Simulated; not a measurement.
# Short convergence ladders for ZrCl3 (P3, 8 atoms in the cell)

```xyz
8
Lattice="6.2782 0.0000 0.0000 -3.1391 5.4371 0.0000 0.0000 0.0000 6.6381" Properties=species:S:1:pos:R:3 pbc="T T T"
Zr     3.1391     1.8124     0.0500
Zr     0.0000     3.6248     0.0000
Cl     2.0798     3.6023     1.5163
Cl     1.0594     1.8349     5.1218
Cl     2.1187     0.0000     1.5163
Cl     4.1595     0.0000     5.1218
Cl    -1.0594     1.8349     1.5163
Cl    -2.0798     3.6023     5.1218
```
Moments meant for the start (each program seeds them in its own way; μB, in the order of the atoms Zr Zr Cl Cl Cl Cl Cl Cl): 1.0 1.0 0.0 0.0 0.0 0.0 0.0 0.0.

Base method: PBEsol, default PAW files made with PBE (plane waves).

Base settings: basis.ecutwfc = 420 eV; kpoints.mp_grid.grid = 4 4 3; hamiltonian.xc = pbesol; hamiltonian.pseudopotentials = {kind: paw} (the program's default PAW files); magnetization.spin_polarized = true; scf.occupations.method = gaussian; scf.occupations.width = 0.1 eV.

The count of work is k-points × plane waves × bands × iterations; it is no time. Core times come from one kind of shared machine, to one figure; runs under 30 s give none.

**The k-point mesh**

The second cell is the first with its lattice scaled by 0.98.

Only quantities that move along the ladder and can be compared are tabulated.

The magnetic state is not the same in all runs (site moments differ, or a search went on to a lower state), so steps between rows are not convergence errors alone.

```tsv
kpoints.mp_grid.grid	free energy less the last step's (meV/atom)	energy of the compressed cell less the first (meV/atom)	pressure (GPa)	largest difference of a force vector from the last step's (eV/Å)	net moment (μB/atom)	count of work / last
1 1 1	118.80	-2.98	-1.83	0.077	0.250	0.044
2 2 1	-11.84	-23.38	-3.70	0.057	0.062	0.044
2 2 2	-6.05	-22.03	-3.57	0.018	0.060	0.089
3 3 3	-1.82	-15.61	-2.99	0.012	0.250	0.18
4 4 3	-0.62	-15.72	-2.98	0.014	0.249	0.28
5 5 5	-0.08	-15.38	-2.97	0.005	0.250	0.64
6 6 5	0.00	-15.41	-2.96	0.000	0.250	1.0
```

Coarsest kpoints.mp_grid.grid that holds the energy of the compressed cell less the first within 2 meV/atom of the last step, with all finer ones: 3 3 3, at 0.18 of the last step's count of work; the step before is off by 6.6 meV/atom.

Coarsest kpoints.mp_grid.grid that holds the free energy within 1 meV/atom of the last step, with all finer ones: 4 4 3, at 0.28 of the last step's count of work; the step before is off by 1.8 meV/atom.

Coarsest kpoints.mp_grid.grid that holds the forces within 0.01 eV/Å of the last step, with all finer ones: 5 5 5; the step before is off by 0.014 eV/Å.

The energy difference between the two cells stays within 1 meV/atom of the last step's from 3 3 3 on, the total only from 4 4 3 on: much of the error is common to both cells and cancels.

**The k-point mesh at a smearing width of 0.02 eV**

In this ladder: scf.occupations.width = 0.02 eV. The 2 2 2 run ended in a state of much lower net moment than the others, so its differences from them are not convergence errors alone.

Only quantities that move along the ladder and can be compared are tabulated.

| kpoints.mp_grid.grid | free energy less the last step's (meV/atom) | pressure (GPa) | largest difference of a force vector from the last step's (eV/Å) | net moment (μB/atom) | count of work / last | core time / last (rough) |
|---|---|---|---|---|---|---|
| 2 2 2 | -5.88 | -3.59 | 0.045 | 0.062 | 0.072 | – |
| 3 3 3 | -1.90 | -3.01 | 0.060 | 0.250 | 0.082 | – |
| 5 5 4 | 0.05 | -2.98 | 0.008 | 0.250 | 0.24 | 0.2 |
| 7 7 6 | 0.12 | -2.98 | 0.006 | 0.250 | 0.67 | 0.7 |
| 8 8 7 | 0.00 | -2.98 | 0.000 | 0.250 | 1.0 | 1 |

Coarsest kpoints.mp_grid.grid that holds the free energy within 1 meV/atom of the last step, with all finer ones: 5 5 4, at 0.24 of the last step's count of work and about 0.2 of the last step's time; the step before is off by 1.9 meV/atom.

Coarsest kpoints.mp_grid.grid that holds the net moment within 0.01 μB/atom of the last step, with all finer ones: 3 3 3, at 0.082 of the last step's count of work; the step before is off by 0.19 μB/atom.

Coarsest kpoints.mp_grid.grid that holds the forces within 0.02 eV/Å of the last step, with all finer ones: 5 5 4, at 0.24 of the last step's count of work and about 0.2 of the last step's time; the step before is off by 0.060 eV/Å.

**The k-point mesh at a smearing width of 0.3 eV**

In this ladder: scf.occupations.width = 0.3 eV.

Only quantities that move along the ladder and can be compared are tabulated.

The magnetic state is not the same in all runs (site moments differ, or a search went on to a lower state), so steps between rows are not convergence errors alone.

| kpoints.mp_grid.grid | free energy less the last step's (meV/atom) | pressure (GPa) | largest difference of a force vector from the last step's (eV/Å) | net moment (μB/atom) | count of work / last |
|---|---|---|---|---|---|
| 2 2 2 | -6.52 | -3.44 | 0.009 | 0.000 | 0.055 |
| 3 3 3 | -0.51 | -3.05 | 0.003 | 0.197 | 0.10 |
| 5 5 4 | -0.01 | -3.03 | 0.000 | 0.198 | 0.24 |
| 8 8 7 | 0.00 | -3.03 | 0.000 | 0.198 | 1.0 |

Coarsest kpoints.mp_grid.grid that holds the net moment within 0.01 μB/atom of the last step, with all finer ones: 3 3 3, at 0.10 of the last step's count of work; the step before is off by 0.20 μB/atom.

Coarsest kpoints.mp_grid.grid that holds the pressure within 0.05 GPa of the last step, with all finer ones: 3 3 3, at 0.10 of the last step's count of work; the step before is off by 0.42 GPa.

Coarsest kpoints.mp_grid.grid that holds the free energy within 5 meV/atom of the last step, with all finer ones: 3 3 3, at 0.10 of the last step's count of work; the step before is off by 6.5 meV/atom.

On the base run: the starting cell comes from a database of computed structures (which also holds hypothetical and non-ambient phases and stackings), without a prior relaxation at this level. Its lattice was rescaled by up to half a per cent. One atom was moved a little off its site on purpose. The magnetic order is the one reached from the typed start; others were not searched systematically. The program's pressure includes its estimate of the finite-basis (Pulay) stress.

Keys are those of the program.
